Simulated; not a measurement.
# (In,Ga,Al,Sc)2O3: AlGaInScO₆

A 40-atom cell of (In,Ga,Al,Sc)2O3 started in the bixbyite structure, site fractions In 0.250, Ga 0.250, Al 0.250, Sc 0.250, short-range order -0.08 in the first shell of the mixed sites (0 is random, a negative value favours unlike neighbours), space group P1 at the end.

Values marked by level come from PBE (plane waves to 420 eV, PAW); PBE with spin-orbit coupling (plane waves to 420 eV, PAW). Geometries and values that name no level are of the first. Values not marked SOC have no spin–orbit coupling; PBE gaps are too small against experiment. Its k-point mesh 3×3×3, Fermi–Dirac width 0.01 eV.

- volume per atom = 11.25 Å³
- In–O bonds = 2.180 Å on average, from 2.094 to 2.264 (24)
- Ga–O bonds = 2.055 Å on average, from 1.975 to 2.184 (24)
- O–Sc bonds = 2.121 Å on average, from 2.029 to 2.202 (24)
- Al–O bonds = 1.978 Å on average, from 1.914 to 2.058 (24)
- PBE gap over the mesh and a search of the zone = 2.58 eV
- PBE+SOC gap over the mesh and listed points off it = 2.59 eV (sampled less finely than the PBE gap; on the mesh alone both are 2.60 eV)

```
CELL_PARAMETERS angstrom
     -4.85283     4.81440     4.82209
      4.81018    -4.84981     4.81486
      4.85482     4.85182    -4.85752
ATOMIC_POSITIONS crystal
  In 0.28108 0.53467 0.75117
  Ga 0.71300 0.46092 0.25015
  Ga 0.21374 0.96152 0.24341
  In 0.79549 0.03828 0.75187
  Sc 0.75294 0.29288 0.54074
  Sc 0.24275 0.71393 0.45977
  Ga 0.25205 0.20697 0.96232
  In 0.75226 0.78372 0.03887
  Sc 0.53672 0.74837 0.28601
  Sc 0.45873 0.24137 0.71107
  In 0.95987 0.24725 0.20988
  Al 0.04289 0.75535 0.79160
  Al 0.00162 0.50945 0.99948
  Al 0.00535 0.99413 0.50439
  Ga 0.50322 0.49514 0.49534
  Al 0.48852 0.00175 0.00017
  O  0.53225 0.76314 0.53744
  O  0.45657 0.21738 0.44589
  O  0.70149 0.99296 0.94733
  O  0.27051 0.99656 0.04376
  O  0.94746 0.50596 0.21364
  O  0.03948 0.51346 0.78558
  O  0.78509 0.72758 0.28831
  O  0.21188 0.25471 0.72817
  O  0.54409 0.52904 0.75972
  O  0.46010 0.44725 0.22654
  O  0.96344 0.72779 0.98890
  O  0.06649 0.29419 0.00620
  O  0.21894 0.95643 0.49981
  O  0.78982 0.04361 0.49041
  O  0.25909 0.78652 0.73495
  O  0.70874 0.22363 0.26225
  O  0.78486 0.56103 0.55359
  O  0.23786 0.45674 0.45824
  O  0.01148 0.94666 0.72853
  O  0.01799 0.04560 0.29054
  O  0.49462 0.21496 0.95570
  O  0.49530 0.79092 0.05106
  O  0.74180 0.29119 0.79129
  O  0.26040 0.72701 0.21593
```
